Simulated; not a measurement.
## A constructed model of the (111) surface of fcc Cu (in the relaxation 3 Bi–Cu bonds broke), p(2x2) surface alloy, Bi on one Cu site of the top plane (bottom of the slab: a bare face, its two planes held)

All values below come from PBE (plane waves to 420 eV, PAW).

Slab: 24 atoms, 10.5 Å thick at the start; k 9x9x1, smearing 0.1 eV, dipole-corrected; 8 atoms held, the rest relaxed; start symmetry kept, larger cells not searched; no spin, no spin-orbit, no U. It is one candidate, not shown to be the stable structure of the face.

```
Item                                                            Value
-----------------------------  --------------------------------------
work function of the top face                                 3.98 eV
energy released by relaxation                                 1.42 eV
cost                           about 25 core-minutes (a rough figure)
```
